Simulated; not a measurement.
```xyz
48
Lattice="5.1261 0.0000 0.0000 0.0000 2.5630 0.0000 0.0000 0.0000 21.5979" Properties=species:S:1:pos:R:3 pbc="T T T"
N      1.2815     0.0000    21.5789
C      3.8446     0.0000     0.0038
C      1.2815     1.2815     0.8843
C      3.8446     1.2815     0.8723
C     -0.0034     1.2815     1.7624
C      2.5665     1.2815     1.7624
C      0.0085     0.0000     2.6533
C      2.5545     0.0000     2.6533
C      1.2815     0.0000     3.5490
C      3.8446     0.0000     3.5373
C      1.2815     1.2815     4.4371
C      3.8446     1.2815     4.4287
C     -0.0024     1.2815     5.3227
C      2.5654     1.2815     5.3227
C     -0.0020     0.0000     6.2126
C      2.5651     0.0000     6.2126
C      1.2815     0.0000     7.0964
C      3.8446     0.0000     7.1082
C      1.2815     1.2815     7.9835
C      3.8446     1.2815     8.0011
C      0.0156     1.2815     8.8829
C      2.5474     1.2815     8.8829
C     -0.0102     0.0000     9.7675
C      2.5732     0.0000     9.7675
N      1.2815     0.0000    10.6517
C      3.8446     0.0000    10.6587
B      1.2815     1.2815    11.6103
B      3.8446     1.2815    11.5796
N      0.0144     1.2815    12.4967
N      2.5486     1.2815    12.4967
B      0.0079     0.0000    13.4023
B      2.5552     0.0000    13.4023
N      1.2815     0.0000    14.3172
N      3.8446     0.0000    14.3001
B      1.2815     1.2815    15.2196
B      3.8446     1.2815    15.2100
N     -0.0033     1.2815    16.1211
N      2.5663     1.2815    16.1211
B     -0.0016     0.0000    17.0272
B      2.5646     0.0000    17.0272
N      1.2815     0.0000    17.9266
N      3.8446     0.0000    17.9405
B      1.2815     1.2815    18.8320
B      3.8446     1.2815    18.8472
N      0.0159     1.2815    19.7457
N      2.5471     1.2815    19.7457
B     -0.0227     0.0000    20.6465
B      2.5857     0.0000    20.6465
```

The numbers are results of PBE (plane waves to 420 eV, PAW), not measurements. Scalar-relativistic, without spin–orbit coupling; PBE gaps are too small against experiment. Its k-point mesh 5×9×1, Fermi–Dirac width 0.01 eV.

This cell holds two materials in layers. Name them, and give its gap.

A (001) superlattice of 6 double layers of C and 6 of BN (diamond and zinc blende), in-plane lattice that of BN; at each interface one plane holds C and N half and half, in a 2x1 pattern; the cell holds N12C24B12.
| Item | Value |
|---|---|
| PBE gap of the superlattice over the mesh and listed points off it | 2.18 eV |
